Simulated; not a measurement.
# GaSe (P-6m2, No. 187): band gap by level of theory

No measured gap is used here. LDA, PBE+SOC and PBEsol are single points with the cell and atoms held at the measured structure; the other levels use relaxed structures, so gaps from the two sets differ by geometry as well as by level.

```tsv
level (code)	value (eV)	cell (Å³/atom)
LDA	[?]	24.14
PBE+SOC	[?]	24.14
PBEsol	[?]	24.14
PBE-D3(BJ)	0.80	24.44
PBE-D4	0.79	24.07
r²SCAN	1.58	25.67
r²SCAN-D4	1.46	24.62
r²SCAN+rVV10	1.43	24.53
HSE06	1.98	25.67
PBE0	2.61	25.67
```

Question: What belongs in the gaps?

Answer: 
- LDA, value (eV): 0.83 (direct)
- PBE+SOC, value (eV): 1.05 (direct)
- PBEsol, value (eV): 0.97 (direct)

Computed values are for a static lattice. Levels without +SOC have no spin–orbit coupling; where heavier elements are present it shifts gaps, mostly down, and can invert bands.  PBE-D3(BJ), PBE-D4, r²SCAN, r²SCAN-D4, r²SCAN+rVV10, HSE06, PBE0: the gap is read on the k mesh or supercell of the run alone and can be too large. r²SCAN, HSE06, PBE0: the cell comes from a level without a dispersion term, which matters for the spacing of layers, chains or molecules. Values are at the level's own relaxed cell; LDA at the measured cell; PBE+SOC at the measured cell; PBEsol at the measured cell; HSE06 at the r²SCAN cell; PBE0 at the r²SCAN cell. Cutoffs and k meshes differ between the levels. The program's density-functional and Hartree–Fock values are scalar-relativistic unless marked +SOC, with PAW data made under PBE.
